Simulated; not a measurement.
Structure of amorphous alumina (Al32O48) (periodic cell): The frame is taken from the quench, at a set temperature of 300 K (mean kinetic temperature of the stretch 330 K), run with the CHGNet potential and a short-range wall. O atoms were pushed apart under 1.9 Å during the dynamics, to hinder bonds among them. The volume is set by the preparation, not predicted. It is a model cell: composition and starting density were chosen by hand, and all elements were melted together. The stretch lasted under a few ps.

```yaml
crystal:
  lattice:
    - [9.90220, 0.00000, 0.00000]
    - [0.00000, 9.90220, 0.00000]
    - [0.00000, 0.00000, 9.90220]
  atoms:
    - { symbol: Al, position: [0.92484, 0.74367, 0.71256] }
    - { symbol: Al, position: [0.18613, 0.74962, 0.77017] }
    - { symbol: Al, position: [0.00857, 0.15911, 0.79076] }
    - { symbol: Al, position: [0.50443, 0.32586, 0.47917] }
    - { symbol: Al, position: [0.81296, 0.22039, 0.53663] }
    - { symbol: Al, position: [0.83171, 0.89224, 0.01456] }
    - { symbol: Al, position: [0.05596, 0.40878, 0.21459] }
    - { symbol: Al, position: [0.72699, 0.32593, 0.23899] }
    - { symbol: Al, position: [0.12632, 0.36160, 0.94828] }
    - { symbol: Al, position: [0.54040, 0.57131, 0.37917] }
    - { symbol: Al, position: [0.35464, 0.22247, 0.91654] }
    - { symbol: Al, position: [0.33281, 0.91445, 0.99813] }
    - { symbol: Al, position: [0.35402, 0.01805, 0.42776] }
    - { symbol: Al, position: [0.05301, 0.08244, 0.06921] }
    - { symbol: Al, position: [0.54027, 0.84245, 0.19893] }
    - { symbol: Al, position: [0.88043, 0.45667, 0.72616] }
    - { symbol: Al, position: [0.93275, 0.52702, 0.45282] }
    - { symbol: Al, position: [0.14755, 0.96314, 0.55815] }
    - { symbol: Al, position: [0.74576, 0.96130, 0.72634] }
    - { symbol: Al, position: [0.03964, 0.66947, 0.05299] }
    - { symbol: Al, position: [0.76981, 0.04321, 0.24765] }
    - { symbol: Al, position: [0.61255, 0.67543, 0.70903] }
    - { symbol: Al, position: [0.22660, 0.51505, 0.51274] }
    - { symbol: Al, position: [0.59134, 0.25224, 0.73548] }
    - { symbol: Al, position: [0.43257, 0.96167, 0.72674] }
    - { symbol: Al, position: [0.77343, 0.59311, 0.20057] }
    - { symbol: Al, position: [0.35933, 0.48720, 0.75011] }
    - { symbol: Al, position: [0.59932, 0.10210, 0.00367] }
    - { symbol: Al, position: [0.28547, 0.23090, 0.62228] }
    - { symbol: Al, position: [0.72305, 0.78557, 0.44826] }
    - { symbol: Al, position: [0.22100, 0.85200, 0.23588] }
    - { symbol: Al, position: [0.62806, 0.43157, 0.92567] }
    - { symbol: O, position: [0.86266, 0.10903, 0.66870] }
    - { symbol: O, position: [0.07438, 0.85499, 0.67311] }
    - { symbol: O, position: [0.17528, 0.95115, 0.38055] }
    - { symbol: O, position: [0.81414, 0.84560, 0.58580] }
    - { symbol: O, position: [0.42321, 0.06610, 0.99509] }
    - { symbol: O, position: [0.42652, 0.92506, 0.30314] }
    - { symbol: O, position: [0.65351, 0.92889, 0.05911] }
    - { symbol: O, position: [0.22325, 0.39148, 0.63822] }
    - { symbol: O, position: [0.33848, 0.93817, 0.57856] }
    - { symbol: O, position: [0.78523, 0.61448, 0.75872] }
    - { symbol: O, position: [0.39126, 0.79267, 0.10809] }
    - { symbol: O, position: [0.59247, 0.67802, 0.52172] }
    - { symbol: O, position: [0.10889, 0.45840, 0.38399] }
    - { symbol: O, position: [0.39163, 0.14630, 0.73388] }
    - { symbol: O, position: [0.99881, 0.59858, 0.61536] }
    - { symbol: O, position: [0.29481, 0.40661, 0.89377] }
    - { symbol: O, position: [0.63124, 0.21412, 0.56363] }
    - { symbol: O, position: [0.86595, 0.39154, 0.55796] }
    - { symbol: O, position: [0.72635, 0.36479, 0.79204] }
    - { symbol: O, position: [0.30983, 0.87078, 0.83168] }
    - { symbol: O, position: [0.87800, 0.43349, 0.27538] }
    - { symbol: O, position: [0.06225, 0.70535, 0.88061] }
    - { symbol: O, position: [0.67819, 0.91920, 0.33460] }
    - { symbol: O, position: [0.27843, 0.63346, 0.67097] }
    - { symbol: O, position: [0.91511, 0.98022, 0.15691] }
    - { symbol: O, position: [0.69903, 0.45316, 0.08803] }
    - { symbol: O, position: [0.93092, 0.07064, 0.93335] }
    - { symbol: O, position: [0.81312, 0.17934, 0.36635] }
    - { symbol: O, position: [0.84975, 0.70829, 0.08020] }
    - { symbol: O, position: [0.18740, 0.97569, 0.10041] }
    - { symbol: O, position: [0.36369, 0.19845, 0.45631] }
    - { symbol: O, position: [0.58033, 0.85393, 0.72212] }
    - { symbol: O, position: [0.83645, 0.65559, 0.37674] }
    - { symbol: O, position: [0.17647, 0.18699, 0.90802] }
    - { symbol: O, position: [0.38415, 0.49127, 0.42906] }
    - { symbol: O, position: [0.08238, 0.49712, 0.06047] }
    - { symbol: O, position: [0.64396, 0.08317, 0.81349] }
    - { symbol: O, position: [0.51959, 0.56043, 0.82401] }
    - { symbol: O, position: [0.52245, 0.27969, 0.91694] }
    - { symbol: O, position: [0.09266, 0.24231, 0.14097] }
    - { symbol: O, position: [0.13249, 0.12569, 0.62444] }
    - { symbol: O, position: [0.47167, 0.36987, 0.65946] }
    - { symbol: O, position: [0.99562, 0.34370, 0.81984] }
    - { symbol: O, position: [0.60169, 0.67177, 0.24398] }
    - { symbol: O, position: [0.69289, 0.17906, 0.14195] }
    - { symbol: O, position: [0.84781, 0.86464, 0.84278] }
    - { symbol: O, position: [0.11897, 0.71100, 0.21451] }
    - { symbol: O, position: [0.61276, 0.40570, 0.35440] }
```

These are PBE, scalar-relativistic without spin-orbit coupling (plane waves to 420 eV, PAW) values and carry that method's errors. Sampling: the zone centre alone; Fermi-Dirac width 0.02 eV; no spin polarisation.

### Question
What static pressure (without the ions' kinetic part) does the frame have on this sampling and cutoff?

### Answer
-1.83 GPa

### Question
Give the forces on the atoms.

### Answer

```tsv
atom	Fx	Fy	Fz
Al1	-1.22	0.75	0.17
Al2	1.14	0.99	-1.33
Al3	-0.84	-0.71	-0.92
Al4	-0.80	-0.74	1.05
Al5	-0.68	-0.48	0.35
Al6	0.30	-0.11	0.33
Al7	-0.18	-1.55	1.28
Al8	1.37	-0.32	-0.09
Al9	-0.57	-0.38	-0.47
Al10	-1.08	0.42	0.74
Al11	-0.71	-0.78	-1.57
Al12	-1.05	0.66	1.44
Al13	0.30	0.75	-2.28
Al14	-1.42	0.64	-0.03
Al15	1.28	-0.08	-0.31
Al16	-0.73	-0.14	0.07
Al17	1.08	-1.04	0.38
Al18	-0.56	-0.41	0.49
Al19	1.36	0.06	-0.22
Al20	-0.67	0.64	1.55
Al21	1.34	0.72	0.59
Al22	0.76	-0.62	0.67
Al23	-0.67	-0.21	0.37
Al24	0.43	-1.30	0.50
Al25	0.20	-0.01	0.49
Al26	0.29	1.00	-0.49
Al27	0.65	-0.03	-0.39
Al28	0.84	-0.24	-1.85
Al29	-1.35	-0.67	-0.93
Al30	1.18	-0.02	-0.41
Al31	0.41	0.38	-0.68
Al32	-0.33	1.24	-0.61
O33	0.70	0.32	-0.07
O34	0.42	-0.76	-0.24
O35	0.44	0.58	1.18
O36	-0.27	0.13	0.87
O37	-0.04	0.76	0.32
O38	-1.23	0.65	0.64
O39	-0.23	0.19	0.91
O40	-0.10	0.29	0.06
O41	-0.44	-0.35	0.40
O42	0.01	0.59	-0.62
O43	-0.75	-0.25	-0.59
O44	-0.07	-0.99	-0.34
O45	-0.87	1.16	0.19
O46	0.81	-1.05	1.73
O47	-0.22	-0.40	-0.26
O48	-0.33	-0.69	1.37
O49	0.12	-0.02	-0.96
O50	-0.13	-0.51	-0.63
O51	0.15	-0.01	0.31
O52	0.06	-0.27	-0.10
O53	0.00	0.43	-1.40
O54	-0.08	-0.55	0.82
O55	0.16	-0.96	-0.19
O56	0.43	-0.36	-0.47
O57	-0.65	0.03	0.77
O58	0.05	0.24	0.99
O59	1.89	1.31	-0.13
O60	-0.33	0.04	-1.73
O61	1.46	-0.24	0.05
O62	1.49	-2.00	-0.45
O63	0.70	-0.12	-0.10
O64	-0.42	0.34	0.17
O65	-1.20	0.54	-0.66
O66	-0.51	-0.90	-0.08
O67	1.32	0.55	-0.34
O68	-0.38	-0.91	0.26
O69	-0.96	0.53	1.11
O70	0.40	0.53	0.14
O71	1.56	0.81	1.59
O72	-0.62	2.59	0.41
O73	-0.12	0.74	0.84
O74	-0.26	0.62	-1.07
O75	-0.02	0.76	0.08
O76	0.18	-0.35	0.19
O77	-0.95	-0.63	-0.27
O78	-0.87	-1.06	-1.40
O79	-0.04	0.38	-1.37
O80	-0.34	-0.20	0.19
```
(forces in eV/Å)
